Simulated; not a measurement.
A set of related cells and their band gap.

Cell A: Al2BN3 (Cmc2₁), 12 atoms in the cell; this is a structure built by hand that this text hasn't matched to a measured one, k-point mesh 8×8×8 on the run's own vectors.
```
CELL_PARAMETERS angstrom
      0.00000     0.00000    -4.68043
      4.45060    -2.55838     0.00000
     -4.45060    -2.55838     0.00000
ATOMIC_POSITIONS crystal
  B  0.50098 0.34641 0.34641
  B  0.00098 0.65359 0.65359
  N  0.15240 0.37336 0.37336
  N  0.65240 0.62664 0.62664
  Al 0.50448 0.66585 0.98821
  Al 0.00448 0.01179 0.33415
  N  0.09883 0.66479 0.95985
  N  0.59883 0.04015 0.33521
  Al 0.50448 0.98821 0.66585
  Al 0.00448 0.33415 0.01179
  N  0.09883 0.95985 0.66479
  N  0.59883 0.33521 0.04015
```

Cell B: AlB2N3 (Cmc2₁), 12 atoms in the cell; this is a structure built by hand that this text hasn't matched to a measured one, k-point mesh 8×8×8 on the run's own vectors.
```
CELL_PARAMETERS angstrom
      0.00000     0.00000    -4.41040
      4.15657    -2.38723     0.00000
     -4.15657    -2.38723     0.00000
ATOMIC_POSITIONS crystal
  Al 0.48901 0.67996 0.67996
  Al 0.98901 0.32004 0.32004
  N  0.91814 0.71179 0.71179
  N  0.41814 0.28821 0.28821
  B  0.50262 0.98536 0.33300
  B  0.00262 0.66700 0.01464
  N  0.86381 0.95408 0.33622
  N  0.36381 0.66378 0.04592
  B  0.50262 0.33300 0.98536
  B  0.00262 0.01464 0.66700
  N  0.86381 0.33622 0.95408
  N  0.36381 0.04592 0.66378
```

All numbers come from an electronic-structure code, plane waves with PAW, its PAW set soft_1, cutoff 420 eV, 500 eV for r2SCAN. The structures are at rest with PBE; other levels are single points on them. HSE06 runs on coarser k-point meshes, its gaps mended by the PBE difference between the two meshes. Neutral cells; Fermi-Dirac smearing of at most 0.05 eV in the solids, energies taken to zero width. The lattices are those relaxed with PBE, so at other levels the solids can be strained, which adds to the spread. The structures are the rest points that the relaxations reached, not proven lowest. A dispersion term ran beside these levels; it doesn't touch the electrons. Gaps are highest filled to lowest empty Kohn-Sham level on the run's k-point mesh, states of defects and surfaces included; edges off the mesh make the true gap smaller, and under 0.08 eV counts as none.

Q: Give the band gap (eV) at the level PBE, cell by cell.

A: 
```json
[
 {"cell": "A", "PBE": "4.71 (indirect)"},
 {"cell": "B", "PBE": "4.97 (direct)"}
]
```

With PBE the value of B exceeds that of A by 0.26 eV.

Q: Does the picture change with the functional?

A: 
| system | r2SCAN | HSE06 |
|---|---|---|
| A | 5.29 (indirect) | 6.01 |
| B | 5.53 (direct) | 6.26 |

With r2SCAN the value of B exceeds that of A by 0.24 eV. With HSE06 the value of B exceeds that of A by 0.25 eV.
